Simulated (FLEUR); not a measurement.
A self-consistent single point of YInCu4 (F-43m, 6 atoms in the cell) with FLEUR.

Method: PBEsol, all-electron FLAPW (FLEUR), scalar-relativistic valence.

The change in words: lattice scaled by 0.98. Reference geometry:
```
CELL_PARAMETERS angstrom
      0.00000     3.52615     3.52615
      3.52615     0.00000     3.52615
      3.52615     3.52615     0.00000
ATOMIC_POSITIONS crystal
  Y  0.00000 0.00000 0.00000
  In 0.75000 0.75000 0.75000
  Cu 0.37533 0.37533 0.37533
  Cu 0.87401 0.37533 0.37533
  Cu 0.37533 0.37533 0.87401
  Cu 0.37533 0.87401 0.37533
```

Reference input (self-consistent single point, DFT, PBEsol, all-electron FLAPW (FLEUR), scalar-relativistic valence): Kmax = 3.8 1/bohr; GmaxXC = 11.4 1/bohr; xcFunctional = PBEs; jspins = 1; l_soc = F; mode = gauss; fermiSmearingEnergy = 0.00999582 Htr; mesh (inpgen div1-3) = 9 9 9; inpgen gamma flag = false; Gmax = 11.4 1/bohr; numbands = 0; maxIterBroyd = 15. This run's input differs from it in these lines:

```diff
@@ -3,5 +3,5 @@
 &input film=f /
--0.0000000000 6.6634634435 6.6634634435
-6.6634634435 -0.0000000000 6.6634634435
-6.6634634435 6.6634634435 -0.0000000000
+0.0000000000 6.5301942880 6.5301942880
+6.5301942880 0.0000000000 6.5301942880
+6.5301942880 6.5301942880 0.0000000000
 1.0
@@ -48,5 +48,5 @@
          <bravaisMatrix>
-            <row-1>    0.0000000000000000     6.6634634435000004     6.6634634435000004</row-1>
-            <row-2>    6.6634634435000004     0.0000000000000000     6.6634634435000004</row-2>
-            <row-3>    6.6634634435000004     6.6634634435000004     0.0000000000000000</row-3>
+            <row-1>    0.0000000000000000     6.5301942879999997     6.5301942879999997</row-1>
+            <row-2>    6.5301942879999997     0.0000000000000000     6.5301942879999997</row-2>
+            <row-3>    6.5301942879999997     6.5301942879999997     0.0000000000000000</row-3>
          </bravaisMatrix>
```

Output (repeated stretches shortened):

```
 Iteration:     1   Distance:      44.49441088 me/bohr^3
 Iteration:     2   Distance:      26.81754929 me/bohr^3
 Iteration:     3   Distance:       8.34926464 me/bohr^3
 Iteration:     4   Distance:       7.31210955 me/bohr^3
 Iteration:     5   Distance:       3.36183114 me/bohr^3
   [... 11 lines left out ...]
 Iteration:    17   Distance:       0.00022023 me/bohr^3
 Iteration:    18   Distance:       0.00007160 me/bohr^3
 Iteration:    19   Distance:       0.00003197 me/bohr^3
 Iteration:    20   Distance:       0.00000418 me/bohr^3
 Reset of history
 Run finished successfully
 Stop message:
   Structural relaxation: new displacements generated

[file out, last iteration]
             iter=     21
[...]
          total density-effective poten   -2.5697878414E+04
          total charge density-energy d   -5.3042897310E+02
 Updated energy parameters for spin:           1
[...]
 fermi energy and band-weighting factors:

[...]
FERMIE:
          first approx. to ef    (T=0)  :   0.388038 htr   (energy of the highest occ. eigenvalue)
          number of occ. states  (T=0)  :       1871
          first approx. to seigv (T=0)  :   6.536397 htr
          sum of weights of occ. states :  34.008230
          sum of semicore charge        :   0.000000 e
          fermi energy=   0.39283 har   work function= -10.68949 ev
          number of valence electrons=  67.99999
   [... lines left out ...]
          total moment                 =     0.00000
 Direct bandgap for spin            1 :    3.4621149958436404E-002  Htr
   [... lines left out ...]
          interst. charge =       7.199428
          mt charge=             37.251927   47.862708   27.921482
          total charge  =  203.999990
          zc=   204.000000     qfix=    1.000000
     t o t a l  e n e r g y
          sum of eigenvalues =             -9299.4227106441
          density-effective potential i   -25697.8784138139
          charge density-ex.-corr.energ     -530.4289730954
 FORCES: EQUATI
```

The run converged in 20 iterations. FLEUR gives forces in its relaxation mode, with a further iteration, so its stop message speaks of a relaxation. 

The starting cell comes from a database of computed structures (which also holds hypothetical and non-ambient phases and stackings), without a prior relaxation at this level. Its lattice was rescaled by a random factor within 2.5 % of one. For this run, on top of that: lattice scaled by 0.98. Spin polarisation is off. Values depend on the basis (sphere radii, cutoffs, local orbitals), which need not be converged. The log's line on a gap gives a spacing of levels on this mesh, which the program prints for metals too.

These are the values that this program gave, and no reference: the default basis lacks the next d shell.

Cost on one core of a shared machine: roughly 7 min.
